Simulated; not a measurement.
Consider this model of liquid or glassy (it is in mid-quench) Ge₁₂Sb₁₂Te₃₀. The frame is taken from the quench, at a set temperature of 797 K (mean kinetic temperature of the ramp that ends there 813 K), run with the CHGNet potential and a short-range wall. The volume is set by the preparation, not predicted. It is a model cell: composition and starting density were chosen by hand, and all elements were melted together. Levels lie close to the Fermi energy in this frame, and no moments were tried. The stretch lasted under a few ps.

```xyz
54
Lattice="11.9267 0.0000 0.0000 0.0000 11.9267 0.0000 0.0000 0.0000 11.9267" Properties=species:S:1:pos:R:3 pbc="T T T"
Ge     2.4050    10.0139     2.7230
Ge     7.4762    10.2653     0.7366
Ge     4.2540     5.6067     8.0424
Ge     0.4007     3.5923     1.4896
Ge    11.5949     8.9086     9.5757
Ge     5.9589     7.5647     4.4557
Ge     5.6732     2.8053    10.6462
Ge     0.9045     5.1050    11.0688
Ge     7.3588    11.8911     7.3060
Ge     1.9042     4.5597     5.3566
Ge     6.2268     3.1490     3.6155
Ge     9.6501     2.5090     6.6728
Sb    10.6375    11.0493     3.0951
Sb     9.3268     5.9885     3.0253
Sb    10.3705     3.6245    11.2312
Sb    10.4974     8.1445     6.8622
Sb     2.6080     8.3490     5.2306
Sb     9.9970     1.6407     2.3938
Sb     1.8527     1.4987     6.7407
Sb     4.0773    10.8410    10.0037
Sb     1.8599     3.6787     8.5925
Sb     1.7413     9.6211     0.0537
Sb     6.1216     5.4745    11.2707
Sb     4.1198     0.6240     4.2799
Te     4.4809     6.1732     2.9239
Te     7.5973     3.1682     1.4476
Te    11.8856     6.6243     4.7440
Te     3.8965     7.7155     0.5944
Te     0.1314     5.9245     8.2579
Te     3.7415     7.6111     9.6490
Te     0.0671     1.6846     9.8708
Te     4.9517     9.8741     5.9605
Te     3.3136     3.7569    11.8057
Te     8.6523     8.9690     4.7822
Te     7.4703     0.7758     4.6626
Te     5.3802    10.7682     2.5347
Te     0.7230     0.2619     0.9035
Te     6.6397     9.8301     9.5407
Te     4.3797     0.8564     0.3345
Te     9.9795     0.0676     7.7928
Te    11.7918     6.3305     1.3505
Te     4.1728     1.2399     8.5552
Te    11.7299     2.2311     4.5850
Te     7.7462     0.5595    10.7592
Te     7.5071     7.4754     1.2696
Te     0.5174    10.3966     4.8251
Te     5.3351     3.0857     6.0585
Te    10.0867     6.5748    10.5193
Te     1.3554    10.1093     8.1147
Te     6.5153     6.4772     7.0620
Te     8.5728     4.0454     8.8584
Te    10.3773    10.6245    11.8481
Te     2.6488     3.7755     2.8391
Te     8.5855     4.5295     5.2065
```

Calculation: PBE-D3(BJ), scalar-relativistic without spin-orbit coupling, PAW (unnamed code default set, large-core Te) (plane waves to 420 eV). Sampling: one k-point at (1/4, 1/4, 1/4); Fermi-Dirac width 0.1 eV; no spin polarisation. One k-point is coarse where levels lie close to the Fermi energy, as here: forces can move by some tenths of an eV/Å on a denser mesh.

### Question
What static pressure (without the ions' kinetic part) does the frame have on this sampling and cutoff?

### Answer
0.73 GPa

### Question
What forces act on the atoms?

### Answer

```tsv
atom	Fx	Fy	Fz
Ge1	0.36	0.07	0.61
Ge2	0.25	0.08	-0.42
Ge3	-0.14	-0.50	-0.17
Ge4	-0.56	-0.21	0.01
Ge5	-0.55	0.11	0.73
Ge6	1.25	0.99	1.14
Ge7	0.36	-0.86	-0.55
Ge8	0.27	-0.03	-0.16
Ge9	-0.27	-0.06	0.34
Ge10	-0.25	-0.04	0.42
Ge11	-0.18	-0.13	0.46
Ge12	0.12	-0.18	0.05
Sb13	-1.62	-1.55	-1.33
Sb14	0.18	0.60	-0.18
Sb15	-0.67	-0.41	-0.50
Sb16	-0.20	0.34	-0.52
Sb17	0.16	-0.57	-0.29
Sb18	-0.49	1.45	-0.50
Sb19	0.01	-0.60	-0.77
Sb20	-1.07	-0.73	0.70
Sb21	0.22	-0.23	0.20
Sb22	-0.36	-0.50	-0.12
Sb23	-0.08	0.30	0.20
Sb24	-0.37	0.81	0.83
Te25	-0.71	-0.84	0.42
Te26	0.26	0.68	-1.53
Te27	0.27	-0.26	-0.22
Te28	0.24	-0.29	-0.18
Te29	-0.30	0.16	-0.28
Te30	-0.15	0.26	-0.61
Te31	0.22	-0.18	-0.29
Te32	-0.19	0.24	-0.05
Te33	-0.20	0.47	-0.45
Te34	-0.01	-0.01	-0.23
Te35	0.67	0.21	-0.47
Te36	0.17	-0.88	-0.85
Te37	0.65	0.78	0.45
Te38	1.01	0.02	0.37
Te39	0.01	-0.20	0.53
Te40	0.02	-0.72	-0.02
Te41	0.67	0.48	0.52
Te42	0.93	1.06	-0.62
Te43	0.69	0.72	0.65
Te44	-0.19	-0.08	-0.20
Te45	0.08	-0.26	-0.60
Te46	1.39	0.03	1.75
Te47	-1.31	0.27	1.26
Te48	-0.56	0.42	-0.01
Te49	0.76	0.54	-0.27
Te50	0.28	0.17	-0.26
Te51	-0.15	-0.24	0.15
Te52	-0.50	-0.44	-0.16
Te53	0.52	-0.39	0.88
Te54	-0.92	0.10	0.12
```
(forces in eV/Å)
